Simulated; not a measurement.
Consider Al2Pt (space group Fm-3m, No. 225; relaxed with 0.1 eV smearing).

```
CELL_PARAMETERS angstrom
      0.00000     2.97326     2.97326
      2.97326     0.00000     2.97326
      2.97326     2.97326     0.00000
ATOMIC_POSITIONS crystal
  Al 0.25000 0.25000 0.25000
  Al 0.75000 0.75000 0.75000
  Pt 0.00000 0.00000 0.00000
```

Cartesian axes are those of the cell as printed.

All numbers come from DFT with PBE, PAW potentials and a 420 eV plane-wave cutoff, no spin-orbit coupling.

Before the change:

The pressure is 0.0 GPa.

It is then changed as follows: compressive biaxial strain of 0.42 % in the plane normal to [111], as in epitaxy on a mismatched substrate; the out-of-plane cell vector and the atoms relax.

Question: What happens to the pressure and energy relative to the base?

Answer: The pressure (mean of the normal stresses, compression positive) goes from zero to 0.5 GPa; the energy goes up by 0.4 meV/atom.

Whether these cells are dynamically stable was not tested. All final runs are without spin polarisation.
